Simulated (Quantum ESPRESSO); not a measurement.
**Worked example: self-consistent single point of SrMg (Pmmn, 4 atoms in the cell) in Quantum ESPRESSO**

Method: PBEsol, GBRV 1.5 ultrasoft (PBESOL) pseudopotentials (plane waves; Quantum ESPRESSO).

The input file:

```fortran
&control
    calculation = 'scf'
    prefix = 'pwscf'
    outdir = './tmp'
    pseudo_dir = './'
    tprnfor = .true.
    tstress = .true.
/
&system
    ibrav = 0
    nat = 4
    ntyp = 2
    ecutwfc = 40
    ecutrho = 200
    occupations = 'smearing'
    smearing = 'fermi-dirac'
    degauss = 0.0099958
/
&electrons
    conv_thr = 1e-8
    mixing_beta = 0.7
/
ATOMIC_SPECIES
Sr    87.6200  sr_pbesol_v1.uspp.F.UPF
Mg    24.3050  mg_pbesol_v1.4.uspp.F.UPF
ATOMIC_POSITIONS angstrom
Sr    0.00000000    0.00000000    5.43549833
Sr    2.05598250    3.01874700    0.57569167
Mg    2.05598250    0.00000000    2.49049613
Mg    0.00000000    3.01874700    3.52069387
K_POINTS automatic
6 4 4  0 0 0
CELL_PARAMETERS bohr
   7.77048768     0.00000000     0.00000000
   0.00000000    11.40921014     0.00000000
   0.00000000     0.00000000    11.35950278
```

Output (repeated stretches shortened):

```
     Message from routine setup:
     using ibrav=0 with symmetry is DISCOURAGED, use correct ibrav instead
     G-vector sticks info
     --------------------
     sticks:   dense  smooth     PW     G-vecs:    dense   smooth      PW
     Sum        1417    1123    341                48071    34407    5573

     bravais-lattice index     =            0
     lattice parameter (alat)  =       7.7705  a.u.
     unit-cell volume          =    1007.0782 (a.u.)^3
     number of atoms/cell      =            4
     number of atomic types    =            2
     number of electrons       =        40.00
     number of Kohn-Sham states=           24
     kinetic-energy cutoff     =      40.0000  Ry
     charge density cutoff     =     200.0000  Ry
     scf convergence threshold =      1.0E-08
     mixing beta               =       0.7000
     number of iterations used =            8  plain     mixing
     Exchange-correlation= SLA  PW   PSX  PSC
                           (   1   4  10   8   0   0   0)

     crystal axes: (cart. coord. in units of alat)
               a(1) = (   1.000000   0.000000   0.000000 )
               a(2) = (   0.000000   1.468275   0.000000 )
               a(3) = (   0.000000   0.000000   1.461878 )

     reciprocal axes: (cart. coord. in units 2 pi/alat)
               b(1) = (  1.000000  0.000000  0.000000 )
               b(2) = (  0.000000  0.681071  0.000000 )
               b(3) = (  0.000000  0.000000  0.684052 )

     ./sr_pbesol_v1.uspp.F.UPF
     Pseudo is Ultrasoft + core correction, Zval = 10.0
     Using radial grid of  883 points,  6 beta functions with:
     Q(r) pseudized with  6 coefficients,  rinner =    1.400   1.400   1.400
                                                       1.400   1.400

     ./mg_pbesol_v1.4.uspp.F.UPF
     Pseudo is Ultrasoft, Zval = 10.0
     Using radial grid of  821 points,  7 beta functions with:
     Q(r) pseudized with  8 coefficients,  rinner =    1.200   1.200   1.200
                                                       1.200   1.200

     atomic species   valence    mass     pseudopotential
     Sr               10.00    87.62000     Sr( 1.00)
     Mg               10.00    24.30500     Mg( 1.00)

      8 Sym. Ops., with inversion, found ( 4 have fractional translation)

   Cartesian axes

     site n.     atom                  positions (alat units)
         1        Sr     tau(   1) = (   0.0000000   0.0000000   1.3218737  )
         2        Sr     tau(   2) = (   0.5000000   0.7341373   0.1400040  )
         3        Mg     tau(   3) = (   0.5000000   0.0000000   0.6056706  )
         4        Mg     tau(   4) = (   0.0000000   0.7341373   0.8562072  )

     number of k points=    36  Fermi-Dirac smearing, width (Ry)=  0.0100
                       cart. coord. in units 2pi/alat
        k(    1) = (   0.0000000   0.0000000   0.0000000), wk =   0.0208333
        k(    2) = (   0.0000000   0.0000000   0.1710129), wk =   0.0416667
        k(    3) = (   0.0000000   0.0000000  -0.3420259), wk =   0.0208333
   [... 33 lines left out ...]

     Dense  grid:    48071 G-vectors     FFT dimensions: (  36,  54,  54)

     Smooth grid:    34407 G-vectors     FFT dimensions: (  32,  48,  45)

     Initial potential from superposition of free atoms

     starting charge      39.3380, renormalised to      40.0000

     negative rho (up, down):  1.266E-01 0.000E+00

     Self-consistent Calculation

     iteration #  1     ecut=    40.00 Ry     beta= 0.70
     Davidson diagonalization with overlap
     ethr =  1.00E-02,  avg # of iterations =  3.2

     Threshold (ethr) on eigenvalues was too large:
     Diagonalizing with lowered threshold

     Davidson diagonalization with overlap
     ethr =  4.65E-04,  avg # of iterations =  3.2

     negative rho (up, down):  1.253E-01 0.000E+00

     total energy              =    -390.29110921 Ry
     estimated scf accuracy    <       0.19668846 Ry

     iteration #  2     ecut=    40.00 Ry     beta= 0.70
     Davidson diagonalization with overlap
     ethr =  4.92E-04,  avg # of iterations =  2.1

     negative rho (up, down):  1.281E-01 0.000E+00

     total energy              =    -390.32588119 Ry
     estimated scf accuracy    <       0.01980120 Ry

     iteration #  3     ecut=    40.00 Ry     beta= 0.70
     Davidson diagonalization with overlap
     ethr =  4.95E-05,  avg # of iterations =  4.8

     negative rho (up, down):  1.286E-01 0.000E+00

     total energy              =    -390.32904584 Ry
     estimated scf accuracy    <       0.01377170 Ry

   [... 3 blocks of this kind left out ...]

     iteration #  7     ecut=    40.00 Ry     beta= 0.70
     Davidson diagonalization with overlap
     ethr =  1.30E-09,  avg # of iterations =  4.4

     negative rho (up, down):  1.289E-01 0.000E+00

     total energy              =    -390.33190792 Ry
     estimated scf accuracy    <       0.00000015 Ry

     iteration #  8     ecut=    40.00 Ry     beta= 0.70
     Davidson diagonalization with overlap
     ethr =  3.63E-10,  avg # of iterations =  2.2

     negative rho (up, down):  1.289E-01 0.000E+00

     End of self-consistent calculation

          k = 0.0000 0.0000 0.0000 (  4307 PWs)   bands (ev):

   -70.6684 -70.6682 -37.6316 -37.6307 -37.6241 -37.6219 -37.6208 -37.6208
   -30.7332 -30.6929 -12.9755 -12.7556 -12.7484 -12.7306 -12.6212 -12.6029
     0.4584   3.5654   4.5702   4.8953   5.0853   6.5003   6.5318   7.6284

          k = 0.0000 0.0000 0.1710 (  4311 PWs)   bands (ev):

   -70.6684 -70.6682 -37.6316 -37.6307 -37.6241 -37.6219 -37.6208 -37.6208
   -30.7332 -30.6929 -12.9749 -12.7596 -12.7481 -12.7305 -12.6216 -12.6030
     0.7589   3.0351   4.1546   4.6604   5.9202   6.3349   6.7761   7.8367

   [... 34 blocks of this kind left out ...]

     the Fermi energy is     5.1964 ev

!    total energy              =    -390.33190795 Ry
     estimated scf accuracy    <          2.3E-09 Ry
     smearing contrib. (-TS)   =      -0.01602905 Ry
     internal energy E=F+TS    =    -390.31587890 Ry

     The total energy is F=E-TS. E is the sum of the following terms:
     one-electron contribution =    -272.29881427 Ry
     hartree contribution      =     133.70407964 Ry
     xc contribution           =     -69.18796573 Ry
     ewald contribution        =    -182.53317854 Ry

     convergence has been achieved in   8 iterations

     negative rho (up, down):  1.289E-01 0.000E+00

     Forces acting on atoms (cartesian axes, Ry/au):

     atom    1 type  1   force =     0.00000000    0.00000000   -0.00087665
     atom    2 type  1   force =     0.00000000    0.00000000    0.00087665
     atom    3 type  2   force =     0.00000000    0.00000000    0.00181858
     atom    4 type  2   force =     0.00000000    0.00000000   -0.00181858

     Total force =     0.002855     Total SCF correction =     0.000143

     negative rho (up, down):  1.289E-01 0.000E+00
          total   stress  (Ry/bohr**3)                   (kbar)     P=       -3.63
  -0.00001544   0.00000000   0.00000000           -2.27        0.00        0.00
   0.00000000  -0.00001853   0.00000000            0.00       -2.73        0.00
   0.00000000   0.00000000  -0.00004007            0.00        0.00       -5.89

   JOB DONE.
```

The run converged in 8 iterations.

The starting cell comes from a database of computed structures (which also holds hypothetical and non-ambient phases and stackings), without a prior relaxation at this level. Its lattice was rescaled by a random factor within 2.5 % of one.

Cost on one core of a shared machine: roughly 60 s.
